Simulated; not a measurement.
Consider a (110) superlattice of 7 layers of AlSb and 7 of InAs (both in the zinc blende type), in-plane lattice that of AlSb; the cell holds Al7Sb7In7As7; the substrate's cell, relaxed on its own mesh, departs from cubic by 0.1 %.

Calculation: PBE (plane waves to 420 eV, PAW). No spin–orbit coupling; with elements this heavy it can move edges by tenths of an eV. Its k-point mesh 7×5×1, Fermi–Dirac width 0.01 eV.

**Question.** Predict its period and gap.

**Answer.** The period is 30.62 Å, the in-plane lattice vector is 4.404 Å and the strain of bulk InAs held on this lattice, in plane and along the normal comes out as +0.66 and +0.53 %, then -0.38 %. The PBE gap of the superlattice over the mesh and listed points off it is 0.10 eV.
